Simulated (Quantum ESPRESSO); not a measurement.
## Input and output of a self-consistent single point for Co7Ge4 (P-6m2, 11 atoms in the cell) (Quantum ESPRESSO)

Method of the run: LDA (PZ), PSlibrary PAW (LDA) pseudopotentials (plane waves; Quantum ESPRESSO).

This input was run:

```fortran
&CONTROL
   calculation = 'scf'
   prefix = 'run'
   outdir = './out'
   pseudo_dir = './'
   tprnfor = .true.
   tstress = .true.
/
&SYSTEM
   ibrav = 0
   nat = 11
   ntyp = 3
   ecutwfc = 55
   ecutrho = 330
   occupations = 'smearing'
   smearing = 'cold'
   degauss = 0.0147
   nspin = 2
   starting_magnetization(1) = 0.333
/
&ELECTRONS
   conv_thr = 1.0d-9
   mixing_beta = 0.3
/
ATOMIC_SPECIES
Co1   58.9332  Co.pz-n-kjpaw_psl.1.0.0.UPF
Co2   58.9332  Co.pz-n-kjpaw_psl.1.0.0.UPF
Ge    72.6300  Ge.pz-n-kjpaw_psl.1.0.0.UPF
ATOMIC_POSITIONS {crystal}
Co1   0.00000000    0.00000000    0.88174000
Co1   0.00000000    0.00000000    0.11826000
Co1   0.00000000    0.00000000    0.37100000
Co1   0.00000000    0.00000000    0.62900000
Co2   0.66666667    0.33333333    0.50000000
Co1   0.33333333    0.66666667    0.76773000
Co1   0.33333333    0.66666667    0.23227000
Ge    0.66666667    0.33333333    0.73945000
Ge    0.66666667    0.33333333    0.26055000
Ge    0.33333333    0.66666667    0.00000000
Ge    0.33333333    0.66666667    0.50000000
K_POINTS {automatic}
7 7 3  0 0 0
CELL_PARAMETERS {bohr}
   7.46343552     0.00000000     0.00000000
  -3.73171776     6.46352476     0.00000000
   0.00000000     0.00000000    18.80674336
```

Output (repeated stretches shortened):

```
     file Co.pz-n-kjpaw_psl.1.0.0.UPF: wavefunction(s)  4S 3D renormalized
     file Co.pz-n-kjpaw_psl.1.0.0.UPF: wavefunction(s)  4S 3D renormalized
     Message from routine setup:
     using ibrav=0 with symmetry is DISCOURAGED, use correct ibrav instead
     G-vector sticks info
     --------------------
     sticks:   dense  smooth     PW     G-vecs:    dense   smooth      PW
     Sum        1273     847    241                91921    50087    7703

     bravais-lattice index     =            0
     lattice parameter (alat)  =       7.4634  a.u.
     unit-cell volume          =     907.2392 (a.u.)^3
     number of atoms/cell      =           11
     number of atomic types    =            3
     number of electrons       =        79.00
     number of Kohn-Sham states=           48
     kinetic-energy cutoff     =      55.0000  Ry
     charge density cutoff     =     330.0000  Ry
     scf convergence threshold =      1.0E-09
     mixing beta               =       0.3000
     number of iterations used =            8  plain     mixing
     Exchange-correlation= SLA  PZ   NOGX NOGC
                           (   1   1   0   0   0   0   0)

     crystal axes: (cart. coord. in units of alat)
               a(1) = (   1.000000   0.000000   0.000000 )
               a(2) = (  -0.500000   0.866025   0.000000 )
               a(3) = (   0.000000   0.000000   2.519851 )

     reciprocal axes: (cart. coord. in units 2 pi/alat)
               b(1) = (  1.000000  0.577350 -0.000000 )
               b(2) = (  0.000000  1.154701  0.000000 )
               b(3) = (  0.000000 -0.000000  0.396849 )

     ./Co.pz-n-kjpaw_psl.1.0.0.UPF
     Pseudo is Projector augmented-wave + core cor, Zval =  9.0
     Shape of augmentation charge: PSQ
     Using radial grid of 1193 points,  6 beta functions with:
     Q(r) pseudized with 0 coefficients

     ./Co.pz-n-kjpaw_psl.1.0.0.UPF
   [... lines left out ...]
         4        Co1    tau(   4) = (   0.0000000   0.0000000   1.5849861  )
         5        Co2    tau(   5) = (   0.5000000   0.2886751   1.2599254  )
         6        Co1    tau(   6) = (  -0.0000000   0.5773503   1.9345650  )
         7        Co1    tau(   7) = (  -0.0000000   0.5773503   0.5852857  )
         8        Ge     tau(   8) = (   0.5000000   0.2886751   1.8633036  )
         9        Ge     tau(   9) = (   0.5000000   0.2886751   0.6565471  )
        10        Ge     tau(  10) = (  -0.0000000   0.5773503   0.0000000  )
        11        Ge     tau(  11) = (  -0.0000000   0.5773503   1.2599254  )

     number of k points=    16  Marzari-Vanderbilt smearing, width (Ry)=  0.0147
                       cart. coord. in units 2pi/alat
        k(    1) = (   0.0000000   0.0000000   0.0000000), wk =   0.0068027
        k(    2) = (   0.0000000   0.0000000   0.1322830), wk =   0.0136054
        k(    3) = (   0.0000000   0.1649572   0.0000000), wk =   0.0408163
   [... 13 lines left out ...]

     Dense  grid:    91921 G-vectors     FFT dimensions: (  45,  45, 120)

     Smooth grid:    50087 G-vectors     FFT dimensions: (  36,  36,  90)

     Initial potential from superposition of free atoms

     starting charge      78.9960, renormalised to      79.0000
     Self-consistent Calculation

     iteration #  1     ecut=    55.00 Ry     beta= 0.30
     Davidson diagonalization with overlap
     ethr =  1.00E-02,  avg # of iterations =  2.0

     total energy              =   -1732.75213416 Ry
     estimated scf accuracy    <       3.51441393 Ry

     total magnetization       =     8.16 Bohr mag/cell
     absolute magnetization    =     8.55 Bohr mag/cell

     iteration #  2     ecut=    55.00 Ry     beta= 0.30
     Davidson diagonalization with overlap
     ethr =  4.45E-03,  avg # of iterations =  5.9

     total energy              =   -1731.12181989 Ry
     estimated scf accuracy    <     114.00848860 Ry

     total magnetization       =     6.26 Bohr mag/cell
     absolute magnetization    =     6.53 Bohr mag/cell

     iteration #  3     ecut=    55.00 Ry     beta= 0.30
     Davidson diagonalization with overlap
     ethr =  4.45E-03,  avg # of iterations =  4.8

     total energy              =   -1733.53385096 Ry
     estimated scf accuracy    <      12.80036006 Ry

   [... lines left out ...]

     total energy              =   -1734.35211302 Ry
     estimated scf accuracy    <          1.6E-09 Ry

     total magnetization       =     2.66 Bohr mag/cell
     absolute magnetization    =     3.17 Bohr mag/cell

     iteration # 39     ecut=    55.00 Ry     beta= 0.30
     Davidson diagonalization with overlap
     ethr =  1.97E-12,  avg # of iterations =  5.1

     Magnetic moment per site  (integrated on atomic sphere of radius R)
     atom   1 (R=0.240)  charge=  7.2055  magn=  1.0012
     atom   2 (R=0.240)  charge=  7.2055  magn=  1.0012
     atom   3 (R=0.240)  charge=  7.2456  magn=  0.0570
     atom   4 (R=0.240)  charge=  7.2456  magn=  0.0570
     atom   5 (R=0.238)  charge=  7.3496  magn= -0.0509
     atom   6 (R=0.240)  charge=  7.3566  magn=  0.3567
     atom   7 (R=0.240)  charge=  7.3566  magn=  0.3567
     atom   8 (R=0.238)  charge=  1.6353  magn= -0.0104
     atom   9 (R=0.238)  charge=  1.6353  magn= -0.0104
     atom  10 (R=0.238)  charge=  1.5683  magn= -0.0215
     atom  11 (R=0.238)  charge=  1.6186  magn= -0.0042
     End of self-consistent calculation

 ------ SPIN UP ------------

          k = 0.0000 0.0000 0.0000 (  6243 PWs)   bands (ev):

    -0.5908   0.7654   1.3332   3.6792   6.3009   7.4708   7.4708   7.8108
     7.8108   8.1955   8.2284   8.2284   8.2800   8.9888   8.9888   9.0268
     9.1041   9.1041   9.3249   9.3249   9.6192   9.6192   9.9843   9.9843
    10.7018  10.8194  10.9709  10.9709  11.1494  11.1494  11.3311  11.3311
    11.3685  11.3685  11.4357  11.5515  11.5515  12.0323  12.0323  12.7712
    13.9211  14.0372  14.7995  14.7995  15.1312  15.6027  15.6027  16.0473

          k = 0.0000 0.0000 0.1323 (  6266 PWs)   bands (ev):

    -0.4997   0.3177   2.0698   3.1087   6.7854   7.4963   7.4963   7.5992
     7.7285   7.7285   8.3819   8.3819   8.5489   8.7832   8.7832   9.0135
     9.2120   9.2120   9.2991   9.2991   9.6389   9.6389  10.0031  10.0031
    10.5742  10.9213  10.9213  11.1477  11.1477  11.1546  11.3608  11.3608
    11.3922  11.3922  11.4492  11.5631  11.5631  12.0050  12.0050  12.9104
    13.5477  14.2781  14.8392  14.8392  15.1166  15.5409  15.6138  15.6138

   [... 14 blocks of this kind left out ...]

 ------ SPIN DOWN ----------

          k = 0.0000 0.0000 0.0000 (  6243 PWs)   bands (ev):

    -0.5912   0.7720   1.3392   3.6820   6.3432   7.5506   7.5506   7.9588
     7.9588   8.3220   8.3782   8.4412   8.4412   9.2514   9.2514   9.2784
     9.2784   9.5905   9.6192   9.6192  10.1309  10.1309  10.6656  10.6656
    10.9026  11.0550  11.2478  11.2478  11.4433  11.4433  11.5285  11.5285
    11.6444  11.8578  11.8578  12.0208  12.0208  12.3433  12.3433  13.1731
    13.9157  14.1332  15.0387  15.0387  15.1784  15.7301  15.7301  15.9851

          k = 0.0000 0.0000 0.1323 (  6266 PWs)   bands (ev):

    -0.5019   0.3268   2.0749   3.1123   6.8358   7.5628   7.5628   7.6714
     7.9065   7.9065   8.5560   8.5560   8.6814   9.0417   9.0417   9.4065
     9.4065   9.6039   9.6039   9.6350  10.1693  10.1693  10.6731  10.6731
    10.6998  11.1709  11.1709  11.4367  11.4476  11.4476  11.5343  11.5343
    11.6786  11.9266  11.9266  12.0620  12.0620  12.2751  12.2751  13.1819
   [... lines left out ...]
     the Fermi energy is    11.9941 ev
!    total energy              =   -1734.35211303 Ry
     total magnetization       =     2.66 Bohr mag/cell
   [... lines left out ...]
     absolute magnetization    =     3.17 Bohr mag/cell

     convergence has been achieved in  39 iterations

     Forces acting on atoms (cartesian axes, Ry/au):

     atom    1 type  1   force =     0.00000000    0.00000000   -0.00378377
     atom    2 type  1   force =     0.00000000    0.00000000    0.00378377
     atom    3 type  1   force =    -0.00000000    0.00000000   -0.00017087
     atom    4 type  1   force =     0.00000000    0.00000000    0.00017087
     atom    5 type  2   force =    -0.00000000   -0.00000000    0.00000000
     atom    6 type  1   force =    -0.00000000   -0.00000000   -0.00499841
     atom    7 type  1   force =     0.00000000    0.00000000    0.00499841
     atom    8 type  3   force =     0.00000000    0.00000000    0.01139952
     atom    9 type  3   force =    -0.00000000   -0.00000000   -0.01139952
     atom   10 type  3   force =     0.00000000    0.00000000    0.00000000
     atom   11 type  3   force =     0.00000000    0.00000000    0.00000000

     Total force =     0.018400     Total SCF correction =     0.000029

          total   stress  (Ry/bohr**3)                   (kbar)     P=      -96.70
  -0.00070416  -0.00000000   0.00000000         -103.59       -0.00        0.00
  -0.00000000  -0.00070416   0.00000000           -0.00     -103.59        0.00
   0.00000000   0.00000000  -0.00056371            0.00        0.00      -82.92

   JOB DONE.
```

The run converged in 39 iterations.

The starting cell comes from a database of computed structures (which also holds hypothetical and non-ambient phases and stackings), without a prior relaxation at this level. The magnetic order is the one reached from the typed start; others were not searched systematically. With a pressure of about -10 GPa the cell is away from its equilibrium volume at this level.

Cost on one core of a shared machine: roughly 20 min.
